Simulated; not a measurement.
AgBr: response to strain

Start from AgBr in the rock salt structure (space group Fm-3m, No. 225; a = 5.841 Å). Axes: x, y, z lie along the cube axes.

Strains are applied to the cell and any free atomic positions relax; under biaxial strain the out-of-plane vector relaxes too.

The values are results of PBE/PAW, without spin-orbit coupling, not measurements.

Notes on the quantities. pressure: mean of the normal stresses, compression positive.

```csv
variant,space group,pressure,smallest direct gap,gap character,electron mass
base,Fm-3m (No. 225),0.00 GPa,2.44 eV,"indirect, L → Γ",0.19 mₑ (at Γ)
"biaxial strain −3.01 %, plane normal [001], relaxed out of plane",I4/mmm (No. 139),1.27 GPa,2.41 eV,"indirect, N → Γ","0.22 mₑ out of plane, 0.19 mₑ in plane (at Γ)"
"biaxial strain −0.36 %, plane normal [001], relaxed out of plane",I4/mmm (No. 139),0.12 GPa,2.43 eV,"indirect, N → Γ",0.19 mₑ (at Γ)
"biaxial strain −1.88 %, plane normal [110], relaxed out of plane",Immm (No. 71),0.49 GPa,2.33 eV,"indirect, S → Γ",–
isotropic strain −0.36 %,Fm-3m (No. 225),0.43 GPa,___,"indirect, L → Γ",0.19 mₑ (at Γ)
isotropic strain +2.89 %,Fm-3m (No. 225),___,2.20 eV,"indirect, L → Γ",0.20 mₑ (at Γ)
uniaxial strain ε_yy = +1.39 %,I4/mmm (No. 139),-0.50 GPa,2.37 eV,"indirect, N → Γ",0.19 mₑ (at Γ)
tensor shear ε_xy = −0.92 %,Immm (No. 71),0.00 GPa,2.39 eV,"indirect, R → Γ",0.19 mₑ (at Γ)
tensor shear ε_xz = −1.00 %,Immm (No. 71),0.00 GPa,2.39 eV,"indirect, R → Γ",0.19 mₑ (at Γ)
tensor shear ε_xy = −0.71 %,Immm (No. 71),0.00 GPa,2.40 eV,"indirect, R → Γ",0.19 mₑ (at Γ)
```

Question: Some entries are withheld; estimate them.

Answer: 
- isotropic strain −0.36 %, smallest direct gap: 2.47 eV
- isotropic strain +2.89 %, pressure: -2.63 GPa

Effective masses come from finite differences of ±0.01 Å⁻¹. Stability against distortions was not tested. k-point labels follow each cell's own Brillouin zone.
